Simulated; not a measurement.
HgS: energy against strain

HgS (zinc blende, F-43m, 26.886 Å³/atom at rest, cube axes along x, y and z) under a strain ε along a cube axis (axis z), the other axes held. PBE in a plane-wave DFT program (PAW, default set), 420 eV, 10×10×10 Γ-centred mesh, Fermi-Dirac smearing 0.05 eV; ions are relaxed within the symmetry of each cell.

Here s stands for strain and y for E less E0.

```csv
strain (%),E less E0 (meV/atom)
-3.00,?
-1.50,1.17
-1.00,0.52
-0.50,0.13
0.00,0.00
0.50,0.13
1.00,0.51
1.50,1.14
```

The 7 complete rows are fitted with a parabola, y against s. Least squares gives y = 0.001 - 0.0079·s + 0.5129·s². Residuals (row less fit): 0.003, -0.002, -0.003, -0.001, 0.005, 0.004, -0.003; standard error 0.004 (degrees of freedom: 4). Twice the quadratic coefficient over the volume, 2 × 0.5129 meV × 10⁴ × 0.1602 / 26.886 Å³, is the elastic constant C11 = 61 ± 0.2 GPa.

### Question
Predict the withheld y at s = -3.00 from the fit, and compare with the calculation.

### Answer
y = 0.001 - 0.0079 × (-3.0) + 0.5129 × (-3.0)² = 4.641 meV/atom. The calculation gives 4.75 meV/atom, 0.109 meV/atom above the prediction (2.3 % of the range of y in the table). The row lies outside the fitted rows, so this is an extrapolation. The fitted rows scatter only by rounding.

One order more, fitted to all 13 runs of the series, follows each within 0.01, so the miss is the next term of a smooth law. This level leaves no gap over 0.05 eV at strain -3.00, -1.50, -1.00, -0.50, 0.00, 0.50, 1.00, 1.50, where the mesh may be coarse. HgS is here metacinnabar; cinnabar is the stable form. Rows are the converged runs of the series near zero and its far end; series whose fitted rows scatter by over a few per cent of the range, as at a crossing or softening among them, aren't shown in this form. Most that stay on the fit to the last digits aren't either.
